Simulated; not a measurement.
A structure of wurtzite InN, (0001) cell off equilibrium:

```yaml
crystal:
  lattice:
    - [3.58000, 0.00000, 0.00000]
    - [-1.79000, 3.10037, 0.00000]
    - [0.00000, 0.00000, 5.79000]
  atoms:
    - { symbol: In, position: [0.33333, 0.66667, 0.00000] }
    - { symbol: N, position: [0.33333, 0.66667, 0.37600] }
    - { symbol: In, position: [0.66667, 0.33333, 0.50000] }
    - { symbol: N, position: [0.66667, 0.33333, 0.87600] }
```

Level of theory: PBE (plane waves to 420 eV, PAW). Spin–orbit coupling is left out. Its k-point mesh 12×12×6, Fermi–Dirac width 0.01 eV.

### Question
What forces act on the atoms (eV/Å, in the order given), and what is the pressure?

### Answer
| atom | Fx | Fy | Fz |
|---|---|---|---|
| In1 | 0.000 | 0.000 | -0.127 |
| N2 | 0.000 | 0.000 | 0.127 |
| In3 | 0.000 | 0.000 | -0.127 |
| N4 | 0.000 | 0.000 | 0.127 |

Pressure: 0.00 GPa.
